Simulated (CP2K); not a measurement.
Worked example: self-consistent single point of a (100) slab of Ba2H3I (cut from a parent of space group no. 164; 6 atoms in the cell) in CP2K.

Level of theory: LDA (Pade form), GPW, DZVP-MOLOPT-SR-GTH basis, GTH-PADE potentials (GTH_POTENTIALS) in CP2K 2026.2.

The change in words: vacuum of 10 angstrom (first run: 14 Å); SURFACE_DIPOLE_CORRECTION: default → T. Reference geometry:
```yaml
crystal:
  lattice:
    - [4.51372, 0.00000, 0.00000]
    - [0.00000, 8.07895, 0.00000]
    - [0.00000, 0.00000, 16.60599]
  atoms:
    - { symbol: Ba, position: [0.25000, 0.68472, 0.42153] }
    - { symbol: Ba, position: [0.25000, 0.31528, 0.57847] }
    - { symbol: H, position: [0.25000, 0.35610, 0.42153] }
    - { symbol: H, position: [0.25000, 0.64390, 0.57847] }
    - { symbol: H, position: [0.75000, 0.50000, 0.50000] }
    - { symbol: I, position: [0.75000, 0.00000, 0.50000] }
```

Reference input (self-consistent single point, DFT LDA (Pade form), GPW, DZVP-MOLOPT-SR-GTH basis, GTH-PADE potentials (GTH_POTENTIALS)): CUTOFF = 500 Ry; REL_CUTOFF = 50 Ry; SMEAR/METHOD = FERMI_DIRAC; ELECTRONIC_TEMPERATURE = 580.23 K; KPOINTS/SCHEME = MONKHORST-PACK 3 2 1; GAMMA_CENTERED = T; XC_FUNCTIONAL = PADE; Ba/BASIS_SET = DZVP-MOLOPT-SR-GTH-q10; Ba/POTENTIAL = GTH-PADE-q10; H/BASIS_SET = DZVP-MOLOPT-SR-GTH-q1; H/POTENTIAL = GTH-PADE-q1; I/BASIS_SET = DZVP-MOLOPT-SR-GTH-q7. This run's input differs from it in these lines:

```diff
@@ -11,2 +11,4 @@
     POTENTIAL_FILE_NAME GTH_POTENTIALS
+    SURFACE_DIPOLE_CORRECTION T
+    SURF_DIP_DIR Z
     &QS
@@ -66,3 +68,3 @@
       B 0.00000000 8.07895200 0.00000000
-      C 0.00000000 0.00000000 16.60599400
+      C 0.00000000 0.00000000 12.60597900
       PERIODIC XYZ
@@ -71,6 +73,6 @@
       SCALED
-      Ba       0.25000000     0.68472000     0.42153500
-      Ba       0.25000000     0.31528000     0.57846500
-      H        0.25000000     0.35610000     0.42153500
-      H        0.25000000     0.64390000     0.57846500
+      Ba       0.25000000     0.68472000     0.39663700
+      Ba       0.25000000     0.31528000     0.60336300
+      H        0.25000000     0.35610000     0.39663700
+      H        0.25000000     0.64390000     0.60336300
       H        0.75000000     0.50000000     0.50000000
```

Log, with long lists cut:

```
 SCF WAVEFUNCTION OPTIMIZATION

  Step     Update method      Time    Convergence         Total energy    Change
     1 NoMix/Diag. 0.20E+00      -     2.03761581       -64.0578136353 -6.41E+01
     2 Broy./Diag. 0.20E+00      -     0.00899028       -64.1333986990 -7.56E-02

 *******************************************************************************
 *   ___                                                                       *
 *  /   \                                                                      *
 * [ABORT]                                                                     *
   [... lines left out ...]
 * / \                                                    surface_dipole.F:207 *
 *******************************************************************************

 ===== Routine Calling Stack =====

            9 calc_dipsurf_potential
            8 qs_ks_build_kohn_sham_matrix
            7 rebuild_ks_matrix
            6 qs_ks_update_qs_env
            5 scf_env_do_scf_inner_loop
            4 scf_env_do_scf
            3 qs_energies
            2 qs_forces
            1 CP2K
Abort(1) on node 0 (rank 0 in comm 0): application called MPI_Abort(MPI_COMM_WORLD, 1) - process 0
```

The program stopped with an error after iteration 2: "Dipole correction needs more vacuum space above the surface". The vacuum of 10 Å was too thin for CP2K's surface dipole correction in this cell.

The starting cell comes from a database of computed structures (which also holds hypothetical and non-ambient phases and stackings), without a prior relaxation at this level. The slab is cut from that crystal, and its faces are unrelaxed. Its lattice was rescaled by up to half a per cent. Values carry the incompleteness of an atom-centred basis.
